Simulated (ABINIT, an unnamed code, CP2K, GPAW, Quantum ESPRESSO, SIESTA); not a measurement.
## One structure in several programs: Os (P-1, 2 atoms in the cell)

Self-consistent single point.

```yaml
crystal:
  lattice:
    - [2.74613, 0.00000, 0.00000]
    - [-1.37306, 2.37822, 0.00000]
    - [0.00000, 0.00000, 4.32631]
  atoms:
    - { symbol: Os, position: [0.32789, 0.66029, 0.25341] }
    - { symbol: Os, position: [0.67211, 0.33971, 0.74659] }
```

All programs got the same cell, k-point mesh and kind of occupations (in the unnamed code's words: kpoints.mp_grid.grid = 9 9 5; scf.occupations.method = fermi_dirac; scf.occupations.width = 0.1 eV); potentials, basis and cutoffs are each program's usual ones.

```csv
code,model,pressure (GPa),largest force (eV/Å),cutoff
GPAW,"PBE, GPAW PAW datasets PBE (gpaw-data 1.0.1)",2.17,0.612,600 eV
unnamed code,"PBE, PAW files",4.35,0.624,420 eV
ABINIT,"PBE, PAW (JTH v2.0 PBE PAW)",4.52,0.621,40 Ry
SIESTA,"GGA PBE, numerical atomic orbitals TZP, PseudoDojo PBE standard norm-conserving potentials (rewritten from UPF to PSML)",1.57,0.729,grid 350 Ry
Quantum ESPRESSO,"PBE, GBRV 1.5 ultrasoft (PBE) pseudopotentials",4.13,0.624,40 Ry
CP2K,"PBE, GPW, DZVP-MOLOPT-SR-GTH basis, GTH-PBE potentials (GTH_POTENTIALS)",0.22,0.622,grid 500 Ry
```

The spread over the programs that give each value: pressure within 4.30 GPa; largest force within 0.117 eV/Å.

The starting cell comes from a database of computed structures (which also holds hypothetical and non-ambient phases and stackings), without a prior relaxation at this level. Its atoms were displaced at random from the sites of space group no. 194. On the unnamed code's run: Spin-orbit coupling is off. Spin polarisation is off. In the base run, with a pressure of about 4 GPa the cell is away from its equilibrium volume at this level.

### Question
Why do the programs differ, and what cannot be compared?

### Answer
Differences of this kind can come from the potentials, where these differ, and from what each basis and cutoff leave unconverged. The valence holds different numbers of electrons (GPAW 28, the unnamed code 32, ABINIT 16, SIESTA 32, Quantum ESPRESSO 32, CP2K 32). The zero of total energies and Fermi levels follows the potentials and each program's conventions, so they are not compared here. SIESTA and CP2K use small atom-centred bases, whose incompleteness enters pressures, forces and empty levels differently from a plane-wave cutoff. The unnamed code's pressure is given at a fixed set of plane waves, as the other plane-wave codes print theirs; with its correction for the finite basis it is 4.47 GPa. In the pressure, GPAW (by 2.07), SIESTA (by 2.67) and CP2K (by 4.02) lie more than 1 GPa from the median of the plane-wave programs. In the force vectors, SIESTA (by 0.115) lies more than 0.08 eV/Å from the median of the plane-wave programs.

Left out of this page: Elk (not drawn, or without a comparable value); FLEUR (unsound by tests on forces, stress, charge or solver warnings).

Keys are those of the unnamed code.
